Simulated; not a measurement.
Starting geometry of a relaxation of a model of amorphous Si22O46H2 on bcc W (110), as a machine-learned potential (CHGNet) left it. It is a model cell: composition and starting density were chosen by hand.

```yaml
crystal:
  lattice:
    - [9.55287, 0.00000, 0.00000]
    - [0.00000, 9.00653, 0.00000]
    - [0.00000, 0.00000, 21.66399]
  atoms:
    - { symbol: W, position: [0.00579, 0.97724, 0.00957] }
    - { symbol: W, position: [0.16779, 0.23256, 0.01518] }
    - { symbol: W, position: [0.00793, 0.48260, 0.01426] }
    - { symbol: W, position: [0.16934, 0.73407, 0.01853] }
    - { symbol: W, position: [0.33619, 0.98816, 0.01799] }
    - { symbol: W, position: [0.50169, 0.23687, 0.01812] }
    - { symbol: W, position: [0.33634, 0.48465, 0.01920] }
    - { symbol: W, position: [0.50165, 0.73769, 0.01056] }
    - { symbol: W, position: [0.67015, 0.98909, 0.01944] }
    - { symbol: W, position: [0.83401, 0.23450, 0.01868] }
    - { symbol: W, position: [0.67201, 0.48365, 0.01923] }
    - { symbol: W, position: [0.83653, 0.73484, 0.01936] }
    - { symbol: W, position: [0.16861, 0.98549, 0.11613] }
    - { symbol: W, position: [0.00416, 0.23388, 0.11558] }
    - { symbol: W, position: [0.16889, 0.48582, 0.11720] }
    - { symbol: W, position: [0.00255, 0.73619, 0.11754] }
    - { symbol: W, position: [0.50103, 0.98450, 0.11702] }
    - { symbol: W, position: [0.33431, 0.23599, 0.11708] }
    - { symbol: W, position: [0.50227, 0.48900, 0.11688] }
    - { symbol: W, position: [0.33633, 0.73700, 0.11708] }
    - { symbol: W, position: [0.83857, 0.98513, 0.11625] }
    - { symbol: W, position: [0.66754, 0.23606, 0.11769] }
    - { symbol: W, position: [0.83879, 0.48663, 0.11679] }
    - { symbol: W, position: [0.66680, 0.73671, 0.11628] }
    - { symbol: W, position: [0.00287, 0.98408, 0.22087] }
    - { symbol: W, position: [0.16969, 0.23542, 0.22296] }
    - { symbol: W, position: [0.00494, 0.48630, 0.22167] }
    - { symbol: W, position: [0.16663, 0.73551, 0.22406] }
    - { symbol: W, position: [0.33393, 0.98545, 0.22264] }
    - { symbol: W, position: [0.49883, 0.23401, 0.22111] }
    - { symbol: W, position: [0.33507, 0.48488, 0.22238] }
    - { symbol: W, position: [0.50035, 0.73617, 0.22340] }
    - { symbol: W, position: [0.66786, 0.98365, 0.22065] }
    - { symbol: W, position: [0.83600, 0.23420, 0.22002] }
    - { symbol: W, position: [0.67063, 0.48608, 0.21964] }
    - { symbol: W, position: [0.83109, 0.73534, 0.22335] }
    - { symbol: W, position: [0.16827, 0.98237, 0.32257] }
    - { symbol: W, position: [0.00082, 0.22911, 0.32052] }
    - { symbol: W, position: [0.17765, 0.48449, 0.32507] }
    - { symbol: W, position: [0.98807, 0.73478, 0.32640] }
    - { symbol: W, position: [0.50341, 0.98814, 0.32093] }
    - { symbol: W, position: [0.32654, 0.22829, 0.32890] }
    - { symbol: W, position: [0.50820, 0.47599, 0.31732] }
    - { symbol: W, position: [0.32991, 0.73398, 0.32578] }
    - { symbol: W, position: [0.83398, 0.98728, 0.31896] }
    - { symbol: W, position: [0.66488, 0.23162, 0.32004] }
    - { symbol: W, position: [0.83726, 0.47529, 0.31742] }
    - { symbol: W, position: [0.65748, 0.73083, 0.32834] }
    - { symbol: Si, position: [0.13017, 0.70032, 0.65847] }
    - { symbol: Si, position: [0.02904, 0.02789, 0.89469] }
    - { symbol: Si, position: [0.40583, 0.17935, 0.73506] }
    - { symbol: Si, position: [0.05247, 0.83407, 0.78460] }
    - { symbol: Si, position: [0.88552, 0.79127, 0.57190] }
    - { symbol: Si, position: [0.21199, 0.23667, 0.43544] }
    - { symbol: Si, position: [0.42468, 0.40678, 0.52210] }
    - { symbol: Si, position: [0.34736, 0.72024, 0.55436] }
    - { symbol: Si, position: [0.81523, 0.03123, 0.79577] }
    - { symbol: Si, position: [0.58899, 0.86762, 0.61501] }
    - { symbol: Si, position: [0.87768, 0.26810, 0.60255] }
    - { symbol: Si, position: [0.08141, 0.37385, 0.90980] }
    - { symbol: Si, position: [0.82476, 0.64451, 0.45189] }
    - { symbol: Si, position: [0.86544, 0.57144, 0.83083] }
    - { symbol: Si, position: [0.35747, 0.41662, 0.82633] }
    - { symbol: Si, position: [0.55888, 0.19568, 0.61837] }
    - { symbol: Si, position: [0.01182, 0.06959, 0.51972] }
    - { symbol: Si, position: [0.93119, 0.34695, 0.48012] }
    - { symbol: Si, position: [0.19781, 0.40526, 0.71737] }
    - { symbol: Si, position: [0.55679, 0.66256, 0.85602] }
    - { symbol: Si, position: [0.53217, 0.88684, 0.75350] }
    - { symbol: Si, position: [0.89649, 0.34360, 0.74291] }
    - { symbol: O, position: [0.88523, 0.34096, 0.66936] }
    - { symbol: O, position: [0.86381, 0.01438, 0.86756] }
    - { symbol: O, position: [0.99620, 0.13807, 0.59033] }
    - { symbol: O, position: [0.50927, 0.02577, 0.60267] }
    - { symbol: O, position: [0.92346, 0.93156, 0.75443] }
    - { symbol: O, position: [0.30712, 0.49590, 0.76178] }
    - { symbol: O, position: [0.82696, 0.66440, 0.52637] }
    - { symbol: O, position: [0.27192, 0.24830, 0.69657] }
    - { symbol: O, position: [0.39974, 0.99947, 0.74371] }
    - { symbol: O, position: [0.83105, 0.45951, 0.44151] }
    - { symbol: O, position: [0.75273, 0.88556, 0.59674] }
    - { symbol: O, position: [0.40406, 0.24830, 0.80540] }
    - { symbol: O, position: [0.67585, 0.70673, 0.42484] }
    - { symbol: O, position: [0.82394, 0.20220, 0.77485] }
    - { symbol: O, position: [0.51090, 0.73773, 0.57669] }
    - { symbol: O, position: [0.14757, 0.78173, 0.72587] }
    - { symbol: O, position: [0.71853, 0.20970, 0.59378] }
    - { symbol: O, position: [0.50369, 0.75385, 0.91572] }
    - { symbol: O, position: [0.09317, 0.36650, 0.45804] }
    - { symbol: O, position: [0.08001, 0.19931, 0.87968] }
    - { symbol: O, position: [0.54530, 0.22110, 0.69367] }
    - { symbol: O, position: [0.81386, 0.49033, 0.76730] }
    - { symbol: O, position: [0.26358, 0.60150, 0.39547] }
    - { symbol: O, position: [0.32108, 0.54489, 0.53918] }
    - { symbol: O, position: [0.06247, 0.35617, 0.75851] }
    - { symbol: O, position: [0.72801, 0.65681, 0.85680] }
    - { symbol: O, position: [0.93606, 0.44431, 0.87457] }
    - { symbol: O, position: [0.89532, 0.16694, 0.47900] }
    - { symbol: O, position: [0.35241, 0.29014, 0.47477] }
    - { symbol: O, position: [0.49228, 0.74513, 0.79544] }
    - { symbol: O, position: [0.58646, 0.82393, 0.68790] }
    - { symbol: O, position: [0.98340, 0.89537, 0.52789] }
    - { symbol: O, position: [0.24712, 0.76901, 0.61251] }
    - { symbol: O, position: [0.22464, 0.43780, 0.87263] }
    - { symbol: O, position: [0.49667, 0.49338, 0.85415] }
    - { symbol: O, position: [0.15276, 0.51989, 0.66321] }
    - { symbol: O, position: [0.45847, 0.31502, 0.58512] }
    - { symbol: O, position: [0.91576, 0.39586, 0.55228] }
    - { symbol: O, position: [0.65563, 0.97709, 0.78915] }
    - { symbol: O, position: [0.16045, 0.08644, 0.48273] }
    - { symbol: O, position: [0.12498, 0.92660, 0.84202] }
    - { symbol: O, position: [0.98971, 0.68663, 0.81699] }
    - { symbol: O, position: [0.97399, 0.72777, 0.63029] }
    - { symbol: O, position: [0.96565, 0.71467, 0.42074] }
    - { symbol: O, position: [0.32186, 0.82302, 0.49455] }
    - { symbol: O, position: [0.57251, 0.46238, 0.49403] }
    - { symbol: H, position: [0.57338, 0.54407, 0.46427] }
    - { symbol: H, position: [0.26712, 0.91491, 0.49513] }
```

Computed with PBE, scalar-relativistic without spin-orbit coupling (plane waves to 420 eV, PAW). Sampling: a 2×2×1 Γ-centred mesh; Fermi-Dirac width 0.1 eV; no spin polarisation. The cell may change along c alone.

Neighbours within W-W 3.04 Å, W-Si 2.74 Å, W-O 2.51 Å, W-H 2.12 Å, Si-Si 2.60 Å, Si-O 1.96 Å, Si-H 1.70 Å, O-O 1.58 Å, O-H 1.16 Å, H-H 0.90 Å count as bonded. Two cations that share two anions don't count as bonded, nor two that share one unless they lie closer than W-W 2.95 Å, W-Si 2.66 Å, Si-Si 2.38 Å.

Q: What does the relaxation do?

A: The energy falls by 31 meV/atom in 41 steps, and the largest force component goes from 2.76 to 0.027 eV/Å. The calculation finished and met its thresholds. The volume changes by -1.0 %, to 1845.8 Å³ (the energy change holds a step of up to some meV/atom where a fresh plane-wave basis is taken at the new cell). Stress components of up to 2.4 GPa stay. Mean coordination at one set of cut-offs (metal atoms count anions alone where O, N, F or Cl are present; crystal and film together): W 0.10 to 0.21, Si 4.00 to 4.05, O 2.00 to 2.11, H 1.00 to 1.00.

Q: Which 12 atoms move most, and how (Å, apart from the cell's own change and a common shift)?

A: 
| atom | dx | dy | dz |
|---|---|---|---|
| O88 | 0.78 | 0.42 | 0.43 |
| O84 | 0.60 | -0.05 | -0.68 |
| O116 | -0.41 | -0.12 | -0.72 |
| O100 | 0.46 | 0.56 | 0.39 |
| O72 | 0.22 | 0.78 | -0.12 |
| O93 | 0.40 | -0.59 | -0.34 |
| O82 | 0.54 | 0.54 | 0.12 |
| O71 | 0.53 | 0.53 | -0.18 |
| Si68 | 0.51 | 0.45 | 0.29 |
| O89 | -0.10 | -0.17 | -0.68 |
| O105 | 0.27 | 0.56 | 0.34 |
| O109 | 0.13 | 0.69 | -0.02 |
